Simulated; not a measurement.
Starting geometry of a relaxation of a model of amorphous carbon (C100), as a machine-learned potential (CHGNet) left it. It is a model cell: composition and starting density were chosen by hand, and all elements were melted together.

```yaml
crystal:
  lattice:
    - [9.80323, 0.00000, 0.00000]
    - [0.00000, 9.80323, 0.00000]
    - [0.00000, 0.00000, 9.80323]
  atoms:
    - { symbol: C, position: [0.65706, 0.27124, 0.03762] }
    - { symbol: C, position: [0.66566, 0.40623, 0.49366] }
    - { symbol: C, position: [0.54390, 0.32252, 0.49866] }
    - { symbol: C, position: [0.22716, 0.41572, 0.83384] }
    - { symbol: C, position: [0.63242, 0.90436, 0.93928] }
    - { symbol: C, position: [0.40524, 0.33127, 0.51294] }
    - { symbol: C, position: [0.85863, 0.08761, 0.75909] }
    - { symbol: C, position: [0.54415, 0.55894, 0.84166] }
    - { symbol: C, position: [0.92103, 0.47835, 0.18266] }
    - { symbol: C, position: [0.77325, 0.68388, 0.87178] }
    - { symbol: C, position: [0.54488, 0.34135, 0.09977] }
    - { symbol: C, position: [0.08720, 0.56357, 0.55140] }
    - { symbol: C, position: [0.54815, 0.49398, 0.10400] }
    - { symbol: C, position: [0.36519, 0.21208, 0.60570] }
    - { symbol: C, position: [0.25906, 0.22564, 0.68272] }
    - { symbol: C, position: [0.34045, 0.90573, 0.68610] }
    - { symbol: C, position: [0.71035, 0.77976, 0.95272] }
    - { symbol: C, position: [0.79456, 0.72351, 0.57382] }
    - { symbol: C, position: [0.76053, 0.07908, 0.65230] }
    - { symbol: C, position: [0.53005, 0.89779, 0.04575] }
    - { symbol: C, position: [0.01546, 0.48451, 0.29520] }
    - { symbol: C, position: [0.95910, 0.03398, 0.97595] }
    - { symbol: C, position: [0.83793, 0.37477, 0.15874] }
    - { symbol: C, position: [0.69737, 0.02966, 0.94042] }
    - { symbol: C, position: [0.98006, 0.14513, 0.69871] }
    - { symbol: C, position: [0.58080, 0.60348, 0.71223] }
    - { symbol: C, position: [0.83857, 0.04160, 0.88861] }
    - { symbol: C, position: [0.70116, 0.76629, 0.09561] }
    - { symbol: C, position: [0.58739, 0.91716, 0.55142] }
    - { symbol: C, position: [0.98901, 0.91738, 0.57452] }
    - { symbol: C, position: [0.09360, 0.69877, 0.49559] }
    - { symbol: C, position: [0.21360, 0.29552, 0.05981] }
    - { symbol: C, position: [0.12533, 0.70211, 0.35424] }
    - { symbol: C, position: [0.42427, 0.79535, 0.41391] }
    - { symbol: C, position: [0.61069, 0.85205, 0.16230] }
    - { symbol: C, position: [0.20786, 0.56111, 0.01650] }
    - { symbol: C, position: [0.73914, 0.65522, 0.18267] }
    - { symbol: C, position: [0.67227, 0.53395, 0.43842] }
    - { symbol: C, position: [0.47191, 0.65114, 0.45162] }
    - { symbol: C, position: [0.31961, 0.99309, 0.93735] }
    - { symbol: C, position: [0.10932, 0.58520, 0.26927] }
    - { symbol: C, position: [0.89204, 0.48364, 0.84082] }
    - { symbol: C, position: [0.08251, 0.95921, 0.97273] }
    - { symbol: C, position: [0.13888, 0.82921, 0.99866] }
    - { symbol: C, position: [0.58650, 0.19224, 0.54618] }
    - { symbol: C, position: [0.30737, 0.87050, 0.44427] }
    - { symbol: C, position: [0.30652, 0.24872, 0.17518] }
    - { symbol: C, position: [0.16989, 0.30072, 0.75048] }
    - { symbol: C, position: [0.33243, 0.56578, 0.64732] }
    - { symbol: C, position: [0.85200, 0.58014, 0.09973] }
    - { symbol: C, position: [0.62226, 0.13522, 0.00680] }
    - { symbol: C, position: [0.90254, 0.39828, 0.51922] }
    - { symbol: C, position: [0.99672, 0.16893, 0.00664] }
    - { symbol: C, position: [0.47668, 0.11361, 0.60499] }
    - { symbol: C, position: [0.25566, 0.19382, 0.29678] }
    - { symbol: C, position: [0.42714, 0.99534, 0.02898] }
    - { symbol: C, position: [0.77728, 0.32745, 0.53971] }
    - { symbol: C, position: [0.15355, 0.81992, 0.27117] }
    - { symbol: C, position: [0.08282, 0.27506, 0.42082] }
    - { symbol: C, position: [0.64399, 0.83200, 0.30822] }
    - { symbol: C, position: [0.91343, 0.27871, 0.97409] }
    - { symbol: C, position: [0.79001, 0.30836, 0.05312] }
    - { symbol: C, position: [0.21029, 0.93169, 0.33719] }
    - { symbol: C, position: [0.75850, 0.65911, 0.45451] }
    - { symbol: C, position: [0.47345, 0.97706, 0.63552] }
    - { symbol: C, position: [0.08489, 0.13004, 0.45963] }
    - { symbol: C, position: [0.72507, 0.19392, 0.57542] }
    - { symbol: C, position: [0.22961, 0.50338, 0.54568] }
    - { symbol: C, position: [0.02030, 0.06898, 0.57176] }
    - { symbol: C, position: [0.48942, 0.12021, 0.05909] }
    - { symbol: C, position: [0.74424, 0.73177, 0.32304] }
    - { symbol: C, position: [0.55337, 0.57492, 0.36016] }
    - { symbol: C, position: [0.74983, 0.64557, 0.71183] }
    - { symbol: C, position: [0.15489, 0.62816, 0.13142] }
    - { symbol: C, position: [0.54343, 0.53423, 0.96582] }
    - { symbol: C, position: [0.27975, 0.54175, 0.78680] }
    - { symbol: C, position: [0.19462, 0.05016, 0.97841] }
    - { symbol: C, position: [0.22940, 0.77987, 0.89437] }
    - { symbol: C, position: [0.18270, 0.07091, 0.35430] }
    - { symbol: C, position: [0.46473, 0.60578, 0.60571] }
    - { symbol: C, position: [0.10045, 0.83203, 0.56540] }
    - { symbol: C, position: [0.25133, 0.87510, 0.57505] }
    - { symbol: C, position: [0.72797, 0.95301, 0.59397] }
    - { symbol: C, position: [0.99544, 0.37921, 0.40431] }
    - { symbol: C, position: [0.30273, 0.88966, 0.82454] }
    - { symbol: C, position: [0.28757, 0.40119, 0.46476] }
    - { symbol: C, position: [0.84348, 0.86413, 0.57566] }
    - { symbol: C, position: [0.59407, 0.57410, 0.21550] }
    - { symbol: C, position: [0.21428, 0.30813, 0.37285] }
    - { symbol: C, position: [0.44064, 0.24367, 0.11952] }
    - { symbol: C, position: [0.21390, 0.41712, 0.97965] }
    - { symbol: C, position: [0.83949, 0.57880, 0.94857] }
    - { symbol: C, position: [0.14161, 0.18028, 0.01599] }
    - { symbol: C, position: [0.55589, 0.86263, 0.42544] }
    - { symbol: C, position: [0.86921, 0.54019, 0.71289] }
    - { symbol: C, position: [0.15152, 0.77119, 0.12893] }
    - { symbol: C, position: [0.24889, 0.63744, 0.89756] }
    - { symbol: C, position: [0.03073, 0.26641, 0.75788] }
    - { symbol: C, position: [0.94654, 0.34902, 0.85829] }
    - { symbol: C, position: [0.95233, 0.50081, 0.59771] }
```

These are PBE-D3(BJ), scalar-relativistic without spin-orbit coupling (plane waves to 420 eV, PAW) values and carry that method's errors. Sampling: one k-point at (1/4, 1/4, 1/4); Fermi-Dirac width 0.05 eV; no spin polarisation. The cell may change its volume and shape.

Bonds are counted up to C-C 1.74 Å.

### Question
What does the relaxation do?

### Answer
The energy falls by 95 meV/atom in 35 steps, and the largest force component goes from 3.15 to 0.017 eV/Å. The run converged. The volume changes by +1.0 %, to 951.8 Å³ (the energy change holds a step of up to some meV/atom where a fresh plane-wave basis is taken at the new cell). Stress components of up to 0.0 GPa stay. Mean coordination at one set of cut-offs (metal atoms count anions alone where O, N, F or Cl are present): C 2.98 to 2.96. A later run seeded with moments kept them and lay lower, so this end isn't the lowest state found.

### Question
How do the atoms move (Å, apart from the cell's own change and a common shift)?

### Answer

```tsv
atom	dx	dy	dz
C73	0.88	0.20	0.03
C26	-0.78	0.20	-0.04
C88	-0.67	-0.28	0.18
C37	0.60	0.39	-0.04
C80	-0.54	0.16	-0.04
C10	0.43	0.14	-0.06
C49	-0.40	-0.14	-0.11
C23	0.28	-0.13	-0.28
C39	-0.30	0.20	0.00
C8	-0.20	0.27	0.00
C76	-0.32	-0.06	-0.06
C92	0.30	0.11	0.04
C17	0.27	0.10	-0.13
C95	0.31	0.04	0.01
C96	-0.28	-0.06	0.00
C68	-0.13	-0.18	-0.19
C40	0.03	-0.15	0.24
C42	0.26	0.04	0.10
C55	0.08	-0.25	-0.07
C28	0.23	0.04	-0.10
C50	0.20	0.13	0.05
C89	0.06	-0.14	-0.18
C84	0.00	-0.21	-0.10
C81	-0.02	-0.02	0.23
C38	-0.09	0.17	0.12
C61	0.08	0.06	0.20
C86	-0.05	-0.11	-0.19
C72	-0.13	0.16	0.08
C18	0.21	0.04	0.02
C85	0.05	-0.12	0.17
C5	0.13	-0.01	-0.17
C59	0.05	-0.13	-0.15
C97	-0.19	-0.06	-0.04
C70	0.09	-0.04	0.17
C31	-0.01	-0.05	0.18
C100	0.08	-0.14	-0.08
C75	0.02	0.18	0.04
C4	-0.17	-0.05	0.01
C44	-0.17	-0.04	-0.03
C35	0.06	-0.14	-0.09
C19	0.08	0.08	-0.12
C78	-0.14	-0.08	-0.03
C82	-0.04	-0.03	0.15
C20	0.15	-0.02	-0.04
C1	-0.06	0.00	-0.14
C33	-0.04	-0.06	0.13
C58	-0.13	-0.07	0.03
C46	-0.11	0.05	0.09
C91	-0.12	-0.03	0.08
C12	-0.02	-0.14	-0.02
C79	0.07	-0.08	-0.10
C16	0.06	-0.01	0.13
C66	0.10	-0.09	-0.04
C63	-0.04	-0.13	-0.02
C56	0.10	-0.03	0.09
C34	-0.01	0.11	0.08
C52	0.01	-0.13	-0.05
C11	-0.03	-0.01	-0.13
C45	-0.05	0.11	0.06
C36	-0.11	-0.06	0.04
C13	-0.10	-0.07	0.01
C47	0.06	-0.05	-0.10
C83	0.07	0.05	-0.09
C62	-0.09	-0.02	-0.08
C99	0.08	0.06	0.07
C21	-0.03	-0.11	-0.04
C67	-0.06	0.10	-0.01
C2	-0.06	0.10	-0.01
C57	-0.09	0.07	-0.01
C87	0.05	0.09	-0.04
C74	-0.07	-0.05	0.07
C41	-0.04	-0.02	0.10
C22	0.01	0.06	0.08
C69	0.10	-0.01	0.04
C60	0.00	-0.10	-0.03
C3	-0.04	0.08	0.04
C30	0.02	0.01	0.09
C29	0.06	0.07	-0.01
C24	-0.01	0.01	-0.09
C77	0.00	-0.05	0.08
C53	0.06	-0.02	0.06
C90	0.08	-0.01	0.03
C71	0.07	0.03	-0.02
C7	0.03	0.05	-0.05
C65	-0.01	0.08	0.00
C54	-0.02	0.07	0.02
C64	0.01	0.03	0.05
C32	-0.01	-0.05	0.02
C27	0.01	0.06	0.00
C25	0.03	0.04	-0.03
C93	0.03	-0.05	0.01
C48	-0.02	-0.03	-0.04
C94	0.03	0.01	-0.04
C43	0.00	0.03	0.03
C15	-0.01	-0.04	0.00
C6	-0.03	0.01	-0.02
C98	-0.02	0.02	-0.02
C14	0.00	0.03	-0.02
C51	0.00	-0.01	-0.02
C9	0.00	-0.01	0.02
```
